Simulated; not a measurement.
The program is run on LiSn (P2/m, 6 atoms in the cell), and the run fails. The aim is a self-consistent single point with DFT, PBEsol, plane waves, default PAW files made with PBE.

Cell that was meant: a = 5.1809 Å, b = 3.1385 Å, c = 7.8449 Å, α = 90.00°, β = 105.53°, γ = 90.00°.

Part of the input:

Input:
```yaml
    - { symbol: Sn, position: [0.000000, 0.000000, 0.000000] }
basis:
  ecutwfc: 420.0 eV
hamiltonian:
  xc: pbesol
  pseudopotentials: { kind: paw }
scf:
```

Output (repeated stretches shortened):

```
Error: YAML parse error: missing field `kpoints`
```

Problem. From the messages shown, name the fault and mend the input.

Solution. The fault is no k-points given. The sampling of the Brillouin zone has to be given; no usable mesh follows from the cell alone here. To fix it, add the k-points. The program stopped before any SCF iteration.

The sound input it was made from differs as follows (other fixes are possible):
```diff
+kpoints:
+  mp_grid: { grid: [5, 7, 3], shift: [0.5, 0.5, 0.5] }
```

With that input, the run converged in 7 iterations: free energy E − TS (on the zero of these files) -18460.4810 eV; Fermi level (on the code's own zero) 7.95 eV; pressure -0.61 GPa; largest force (vector length) 0.120 eV/Å (DFT, PBEsol, plane waves, default PAW files made with PBE).

On the sound input: the starting cell comes from a database of computed structures (which also holds hypothetical and non-ambient phases and stackings), without a prior relaxation at this level. The program's pressure includes its estimate of the finite-basis (Pulay) stress.
